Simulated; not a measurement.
Start of a relaxation of an H-capped Si nanowire along [110], 24 atoms a period besides the caps:

```yaml
crystal:
  lattice:
    - [25.00000, 0.00000, 0.00000]
    - [0.00000, 22.50000, 0.00000]
    - [0.00000, 0.00000, 3.86787]
  atoms:
    - { symbol: Si, position: [0.26793, 0.46961, 0.00000] }
    - { symbol: Si, position: [0.26793, 0.53039, 0.50000] }
    - { symbol: Si, position: [0.34528, 0.34806, 0.50000] }
    - { symbol: Si, position: [0.34528, 0.40883, 0.00000] }
    - { symbol: Si, position: [0.34528, 0.59117, 0.50000] }
    - { symbol: Si, position: [0.34528, 0.65194, 0.00000] }
    - { symbol: Si, position: [0.42264, 0.28728, 0.50000] }
    - { symbol: Si, position: [0.42264, 0.46961, 0.00000] }
    - { symbol: Si, position: [0.42264, 0.53039, 0.50000] }
    - { symbol: Si, position: [0.42264, 0.71272, 0.00000] }
    - { symbol: Si, position: [0.50000, 0.34806, 0.50000] }
    - { symbol: Si, position: [0.50000, 0.40883, 0.00000] }
    - { symbol: Si, position: [0.50000, 0.59117, 0.50000] }
    - { symbol: Si, position: [0.50000, 0.65194, 0.00000] }
    - { symbol: Si, position: [0.57736, 0.28728, 0.50000] }
    - { symbol: Si, position: [0.57736, 0.46961, 0.00000] }
    - { symbol: Si, position: [0.57736, 0.53039, 0.50000] }
    - { symbol: Si, position: [0.57736, 0.71272, 0.00000] }
    - { symbol: Si, position: [0.65472, 0.34806, 0.50000] }
    - { symbol: Si, position: [0.65472, 0.40883, 0.00000] }
    - { symbol: Si, position: [0.65472, 0.59117, 0.50000] }
    - { symbol: Si, position: [0.65472, 0.65194, 0.00000] }
    - { symbol: Si, position: [0.73207, 0.46961, 0.00000] }
    - { symbol: Si, position: [0.73207, 0.53039, 0.50000] }
    - { symbol: H, position: [0.22057, 0.43240, 0.00000] }
    - { symbol: H, position: [0.22057, 0.56760, 0.50000] }
    - { symbol: H, position: [0.29793, 0.31085, 0.50000] }
    - { symbol: H, position: [0.29793, 0.68915, 0.00000] }
    - { symbol: H, position: [0.42264, 0.25007, 0.80609] }
    - { symbol: H, position: [0.42264, 0.25007, 0.19391] }
    - { symbol: H, position: [0.42264, 0.74993, 0.69391] }
    - { symbol: H, position: [0.42264, 0.74993, 0.30609] }
    - { symbol: H, position: [0.57736, 0.25007, 0.19391] }
    - { symbol: H, position: [0.57736, 0.25007, 0.80609] }
    - { symbol: H, position: [0.57736, 0.74993, 0.69391] }
    - { symbol: H, position: [0.57736, 0.74993, 0.30609] }
    - { symbol: H, position: [0.70207, 0.31085, 0.50000] }
    - { symbol: H, position: [0.70207, 0.68915, 0.00000] }
    - { symbol: H, position: [0.77943, 0.43240, 0.00000] }
    - { symbol: H, position: [0.77943, 0.56760, 0.50000] }
```

Computed with PBE (plane waves to 420 eV, PAW). Mesh 1×1×8. No spin polarisation. Isolated but for its images some 11 Å away. An idealised model, cut from the bulk lattice. Fermi–Dirac width 0.02 eV. Atoms and the period are free.

**Question.** What does it relax into, and how much energy is released?

**Answer.** The free energy falls by 0.583 eV a period.

```yaml
crystal:
  lattice:
    - [25.00000, 0.00000, 0.00000]
    - [0.00000, 22.50000, 0.00000]
    - [0.00000, 0.00000, 3.97516]
  atoms:
    - { symbol: Si, position: [0.26867, 0.47094, 0.00000] }
    - { symbol: Si, position: [0.26867, 0.52906, 0.50000] }
    - { symbol: Si, position: [0.34585, 0.35080, 0.50000] }
    - { symbol: Si, position: [0.34528, 0.40951, 0.00000] }
    - { symbol: Si, position: [0.34528, 0.59049, 0.50000] }
    - { symbol: Si, position: [0.34585, 0.64920, 0.00000] }
    - { symbol: Si, position: [0.42269, 0.29020, 0.50000] }
    - { symbol: Si, position: [0.42259, 0.47035, 0.00000] }
    - { symbol: Si, position: [0.42259, 0.52965, 0.50000] }
    - { symbol: Si, position: [0.42269, 0.70980, 0.00000] }
    - { symbol: Si, position: [0.50000, 0.35027, 0.50000] }
    - { symbol: Si, position: [0.50000, 0.40961, 0.00000] }
    - { symbol: Si, position: [0.50000, 0.59039, 0.50000] }
    - { symbol: Si, position: [0.50000, 0.64973, 0.00000] }
    - { symbol: Si, position: [0.57731, 0.29020, 0.50000] }
    - { symbol: Si, position: [0.57741, 0.47035, 0.00000] }
    - { symbol: Si, position: [0.57741, 0.52965, 0.50000] }
    - { symbol: Si, position: [0.57731, 0.70980, 0.00000] }
    - { symbol: Si, position: [0.65415, 0.35080, 0.50000] }
    - { symbol: Si, position: [0.65472, 0.40951, 0.00000] }
    - { symbol: Si, position: [0.65472, 0.59049, 0.50000] }
    - { symbol: Si, position: [0.65415, 0.64920, 0.00000] }
    - { symbol: Si, position: [0.73133, 0.47094, 0.00000] }
    - { symbol: Si, position: [0.73133, 0.52906, 0.50000] }
    - { symbol: H, position: [0.22006, 0.43150, 0.00000] }
    - { symbol: H, position: [0.22006, 0.56850, 0.50000] }
    - { symbol: H, position: [0.29642, 0.31263, 0.50000] }
    - { symbol: H, position: [0.29642, 0.68737, 0.00000] }
    - { symbol: H, position: [0.42307, 0.24941, 0.79313] }
    - { symbol: H, position: [0.42307, 0.24941, 0.20687] }
    - { symbol: H, position: [0.42307, 0.75059, 0.70687] }
    - { symbol: H, position: [0.42307, 0.75059, 0.29313] }
    - { symbol: H, position: [0.57693, 0.24941, 0.20687] }
    - { symbol: H, position: [0.57693, 0.24941, 0.79313] }
    - { symbol: H, position: [0.57693, 0.75059, 0.70687] }
    - { symbol: H, position: [0.57693, 0.75059, 0.29313] }
    - { symbol: H, position: [0.70358, 0.31263, 0.50000] }
    - { symbol: H, position: [0.70358, 0.68737, 0.00000] }
    - { symbol: H, position: [0.77994, 0.43150, 0.00000] }
    - { symbol: H, position: [0.77994, 0.56850, 0.50000] }
```
